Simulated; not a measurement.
A structure of Ru-slab on MoS2 (a run towards one local minimum of the spacing) (MoS2 trigonal-prismatic (1H); layers strained to one cell) off equilibrium:

```yaml
crystal:
  lattice:
    - [5.46286, 0.00000, 0.00000]
    - [-2.73143, 4.73097, 0.00000]
    - [0.00000, 0.00000, 30.42500]
  atoms:
    - { symbol: S, position: [0.33333, 0.00000, 0.29581] }
    - { symbol: S, position: [0.66667, 0.66667, 0.29581] }
    - { symbol: S, position: [0.00000, 0.33333, 0.29581] }
    - { symbol: Mo, position: [0.33333, 0.33333, 0.34708] }
    - { symbol: Mo, position: [0.66667, 0.00000, 0.34708] }
    - { symbol: Mo, position: [0.00000, 0.66667, 0.34708] }
    - { symbol: S, position: [0.33333, 0.00000, 0.39836] }
    - { symbol: S, position: [0.66667, 0.66667, 0.39836] }
    - { symbol: S, position: [0.00000, 0.33333, 0.39836] }
    - { symbol: Ru, position: [0.16667, 0.33333, 0.49367] }
    - { symbol: Ru, position: [0.16667, 0.83333, 0.49367] }
    - { symbol: Ru, position: [0.66667, 0.33333, 0.49367] }
    - { symbol: Ru, position: [0.66667, 0.83333, 0.49367] }
    - { symbol: Ru, position: [0.33333, 0.16667, 0.56385] }
    - { symbol: Ru, position: [0.33333, 0.66667, 0.56385] }
    - { symbol: Ru, position: [0.83333, 0.16667, 0.56385] }
    - { symbol: Ru, position: [0.83333, 0.66667, 0.56385] }
    - { symbol: Ru, position: [0.16667, 0.33333, 0.63402] }
    - { symbol: Ru, position: [0.16667, 0.83333, 0.63402] }
    - { symbol: Ru, position: [0.66667, 0.33333, 0.63402] }
    - { symbol: Ru, position: [0.66667, 0.83333, 0.63402] }
    - { symbol: Ru, position: [0.33333, 0.16667, 0.70419] }
    - { symbol: Ru, position: [0.33333, 0.66667, 0.70419] }
    - { symbol: Ru, position: [0.83333, 0.16667, 0.70419] }
    - { symbol: Ru, position: [0.83333, 0.66667, 0.70419] }
```

The numbers are results of PBE+D3(BJ) (plane waves to 420 eV, PAW), not measurements. Scalar-relativistic, without spin–orbit coupling; the runs are not spin-polarised. Its k-point mesh 9×9×1, Fermi–Dirac width 0.05 eV. A dipole correction is on.

Task: What forces act on the atoms (eV/Å, in the order given)?

Result: 
| atom | Fx | Fy | Fz |
|---|---|---|---|
| S1 | -0.002 | -0.008 | -0.169 |
| S2 | -0.006 | 0.005 | -0.169 |
| S3 | 0.007 | 0.003 | -0.169 |
| Mo4 | -0.017 | -0.011 | -0.009 |
| Mo5 | 0.018 | -0.009 | -0.009 |
| Mo6 | -0.001 | 0.020 | -0.009 |
| S7 | -0.071 | -0.135 | 0.743 |
| S8 | -0.081 | 0.129 | 0.743 |
| S9 | 0.152 | 0.005 | 0.743 |
| Ru10 | -0.228 | -0.030 | 0.340 |
| Ru11 | 0.088 | 0.213 | 0.340 |
| Ru12 | 0.000 | 0.000 | 0.699 |
| Ru13 | 0.140 | -0.183 | 0.340 |
| Ru14 | 0.010 | 0.067 | -0.585 |
| Ru15 | 0.000 | 0.000 | -0.514 |
| Ru16 | -0.063 | -0.025 | -0.585 |
| Ru17 | 0.053 | -0.042 | -0.585 |
| Ru18 | 0.018 | -0.004 | 0.475 |
| Ru19 | -0.012 | -0.014 | 0.475 |
| Ru20 | 0.000 | 0.000 | 0.521 |
| Ru21 | -0.006 | 0.018 | 0.475 |
| Ru22 | 0.010 | -0.003 | -0.782 |
| Ru23 | 0.000 | 0.000 | -0.747 |
| Ru24 | -0.003 | 0.010 | -0.782 |
| Ru25 | -0.008 | -0.008 | -0.782 |
